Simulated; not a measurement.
Start of a relaxation of (Ce,Sn)O2 alloy cell CeSnO4 (monoclinic (baddeleyite) start), prepared with a machine-learned potential:

```
CELL_PARAMETERS angstrom
     10.74733     0.00000    -0.71897
      0.00000     5.26341     0.00000
      0.40905     0.00000     5.57870
ATOMIC_POSITIONS crystal
  Sn 0.13047 0.49028 0.67991
  Ce 0.62248 0.50121 0.74181
  Sn 0.36953 0.50972 0.32009
  Ce 0.87752 0.49879 0.25819
  Sn 0.36953 0.99028 0.82009
  Ce 0.87753 0.00121 0.75819
  Sn 0.13047 0.00972 0.17991
  Ce 0.62248 0.99879 0.24181
  O  0.03954 0.28485 0.94734
  O  0.52870 0.17520 0.90310
  O  0.46046 0.71515 0.05266
  O  0.97130 0.82480 0.09690
  O  0.46046 0.78485 0.55266
  O  0.97130 0.67520 0.59690
  O  0.03954 0.21515 0.44734
  O  0.52870 0.32480 0.40310
  O  0.20479 0.80013 0.87746
  O  0.73567 0.74773 0.98681
  O  0.29521 0.19987 0.12254
  O  0.76433 0.25227 0.01319
  O  0.29521 0.30013 0.62254
  O  0.76433 0.24773 0.51319
  O  0.20479 0.69987 0.37746
  O  0.73567 0.75227 0.48681
```

The numbers are results of PBE (plane waves to 420 eV, PAW), not measurements. Scalar-relativistic, without spin–orbit coupling; the runs are not spin-polarised; cerium has no Hubbard term. Its k-point mesh 2×4×4, Fermi–Dirac width 0.01 eV.

Held fixed: nothing of the cell; free forces relaxed under 0.03 eV/Å.

Question: What does it relax into, and how much energy is released?

Answer: The energy falls by 0.074 eV, and the end has space group P2_1/c, which the start had and the run cannot lower.

```
CELL_PARAMETERS angstrom
     10.70582     0.00000    -0.56945
      0.00000     5.28126     0.00000
      0.48348     0.00000     5.55484
ATOMIC_POSITIONS crystal
  Sn 0.12937 0.48992 0.68572
  Ce 0.62169 0.50141 0.74150
  Sn 0.37063 0.51008 0.31428
  Ce 0.87831 0.49859 0.25850
  Sn 0.37063 0.98992 0.81428
  Ce 0.87831 0.00141 0.75850
  Sn 0.12937 0.01008 0.18572
  Ce 0.62169 0.99859 0.24150
  O  0.03998 0.29206 0.96181
  O  0.53362 0.16522 0.89182
  O  0.46002 0.70794 0.03819
  O  0.96638 0.83478 0.10818
  O  0.46002 0.79206 0.53819
  O  0.96638 0.66522 0.60818
  O  0.03998 0.20794 0.46181
  O  0.53362 0.33478 0.39182
  O  0.20191 0.80829 0.87209
  O  0.73444 0.74774 0.98452
  O  0.29809 0.19171 0.12791
  O  0.76556 0.25226 0.01548
  O  0.29809 0.30829 0.62791
  O  0.76556 0.24774 0.51548
  O  0.20191 0.69171 0.37209
  O  0.73444 0.75226 0.48452
```
